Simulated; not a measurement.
Consider MgO in the rock salt structure (space group Fm-3m, No. 225; a = 4.2149 Å).

The values are results of PBEsol, no spin-orbit coupling, earlier PAW set, not measurements.

Carriers are added at fixed cell with a uniform background; the Fermi–Dirac width is that of 300 K.

One change was made to it. Results:

```tsv
quantity	base	after
Fermi level relative to the doped band's edge (positive inside the band; to 0.05 eV)	–	+0.30 eV
gap between the host's bands	4.62 eV	4.96 eV
gap character	direct at Γ	direct at Γ
```

What was done to the base?
A. electrons 7.0×10^21 cm⁻³
B. holes 1.0×10^21 cm⁻³
C. electrons 1.0×10^22 cm⁻³
D. holes 1.0×10^22 cm⁻³

D, holes 1.0×10^22 cm⁻³. For comparison, the Fermi level from band edge in the other runs: holes 1.0×10^21 cm⁻³ gives +0.05 eV; electrons 1.0×10^22 cm⁻³ gives +2.75 eV; electrons 7.0×10^21 cm⁻³ gives +2.35 eV.

Charged cell with a jellium background: band edges are those of the host's band count, energies are not comparable with the neutral cell, and many-body gap narrowing is missing. All runs are without spin polarisation, though holes in the flat O 2p bands may order magnetically at high density, which would shift the Fermi level. Whether these cells are dynamically stable was not tested.
